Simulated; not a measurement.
Consider a (111) superlattice of 4 double layers of CuBr and 5 of CuI (both in the zinc blende type), in-plane lattice that of CuI; the cell holds Cu9Br4I5. Offsets are the edge of CuI less that of CuBr.

Level of theory: PBE (plane waves to 420 eV, PAW). Scalar-relativistic, without spin–orbit coupling; PBE gaps are too small against experiment; with elements this heavy it can move edges by tenths of an eV. Its k-point mesh 9×9×1, Fermi–Dirac width 0.01 eV.

### Question
Predict its period, gap and band alignment.

### Answer
| Quantity | Result |
|---|---|
| period | 30.14 Å |
| in-plane lattice vector | 4.299 Å |
| strain of bulk CuBr held on this lattice, in plane and along the normal | +6.24 %, then -4.83 % |
| PBE gap of the superlattice over the mesh and listed points off it | 0.55 eV |
| valence offset, CuI less CuBr (PBE) | +0.04 eV |
